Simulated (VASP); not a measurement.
## NbN: energy against strain

NbN (rock salt, Fm-3m, 10.783 Å³/atom and stress up to 0.13 GPa in the relaxed cell, cube axes along x, y and z) under an equal strain ε along x and y, with z held. PBE in VASP (plane waves, PAW), 600 eV, 18×18×18 Γ-centred mesh, Methfessel-Paxton smearing 0.10 eV; ions are relaxed, or left where forces stay under 0.02 eV/Å, within the symmetry of each cell.

Here s stands for strain and y for E less E0.

```
strain (%)  E less E0 (meV/atom)
----------  --------------------
-3.00                          ?
-1.50                      12.76
-1.00                       5.63
-0.50                       1.44
0.00                        0.00
0.50                        1.16
1.00                        4.79
1.50                       10.74
```

Taking a parabola for y over the 7 complete rows: Least squares gives y = -0.007 - 0.5729·s + 5.2238·s². Residuals (row less fit): 0.154, -0.160, -0.145, 0.007, 0.147, 0.146, -0.147; standard error 0.184 (degrees of freedom: 4). Twice the quadratic coefficient over the volume, 2 × 5.2238 meV × 10⁴ × 0.1602 / 10.783 Å³, is the elastic constants 2(C11 + C12) = about 1600 GPa.

What does the fit predict for y at s = -3.00, and how far is the calculated value from it?

y = -0.007 - 0.5729 × (-3.0) + 5.2238 × (-3.0)² = 48.726 meV/atom. The calculation gives 53.80 meV/atom, 5.074 meV/atom above the prediction (9.4 % of the range of y in the table). The row lies outside the fitted rows, so this is an extrapolation. From the scatter of the fitted rows alone, a prediction at this place has a standard error of 0.703 meV/atom, so the miss is 7.2 times that.

A polynomial of degree 3 through the 12 other runs of the series gives 53.43 there, so most of the miss is curvature that the fit leaves out. In a metal these values are sensitive to mesh and smearing; energies are taken to zero smearing, stresses follow the free energy. The runs aren't spin-polarised. NbN is here the cubic δ form, which competes with hexagonal ones. For NbN: vASP warned that the highest band is occupied, so more bands are needed. Rows are the converged runs of the series near zero and its far end, less any whose ions stayed unrelaxed beside relaxed ones; series whose fitted rows scatter by over a few per cent of the range, as at a crossing or softening among them, aren't shown in this form. Most that stay on the fit to the last digits aren't either.
